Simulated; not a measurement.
TiO2 under a change: pressure 7.5 GPa

The reference is TiO$_{2}$ (space group C2/m, No. 12; a = 12.159 Å, b = 3.730 Å, c = 6.533 Å, α = γ = 90.00°, β = 106.95°; a cell from a computed database, its experimental status unchecked).

Now apply this change: cell and atoms relaxed at a pressure of 7.5 GPa.

The values are results of PBEsol (PAW; 420 eV plane waves; no SOC), not measurements. Settings: 8×8×5 k-points, 0.05 eV Fermi–Dirac smearing.

| quantity | base | changed | shift |
|---|---|---|---|
| volume per atom | 11.81 Å³ | 11.39 Å³ | -0.42 Å³ |
| density | 3.74 g/cm³ | 3.88 g/cm³ | +0.14 g/cm³ |
| shortest interatomic distance | 1.764 Å | 1.751 Å | -0.0122 Å |
| enthalpy H = E + PV relative to the base's energy | – | +0.54 eV/atom | – |
| band gap | 2.81 eV | 2.91 eV | +0.106 eV |
| gap character | indirect, M₂–D (86 % along) → Γ | indirect, M₂–D (86 % along) → Γ | – |
| mean gap deformation potential ΔEg/Δln V | – | -2.9 eV | – |
| width of the top valence band | 0.47 eV | 0.50 eV | +0.03 eV |

Final structure:

```
TiO2
1.0
    6.00324    -1.84479    -0.00856
    6.00324     1.84479    -0.00856
   -1.88958     0.00000     6.17412
Ti O
4 8
Direct
  0.80533   0.80533   0.71577
  0.19467   0.19467   0.28423
  0.10121   0.10121   0.70848
  0.89879   0.89879   0.29152
  0.05876   0.05876   0.37166
  0.94124   0.94124   0.62834
  0.63814   0.63814   0.70695
  0.36186   0.36186   0.29305
  0.13009   0.13009   0.00315
  0.86991   0.86991   0.99685
  0.73524   0.73524   0.34858
  0.26476   0.26476   0.65142
```

Cost of the whole job for the changed cell (relaxation, final SCF and bands): very roughly 7 core-minutes.

Load acts through the strain it causes; cell and atoms are relaxed under it. No phonon test of stability was made. No other phases were tried under pressure. All final runs are without spin polarisation. This is not the structure that TiO2 has at room temperature and ambient pressure.
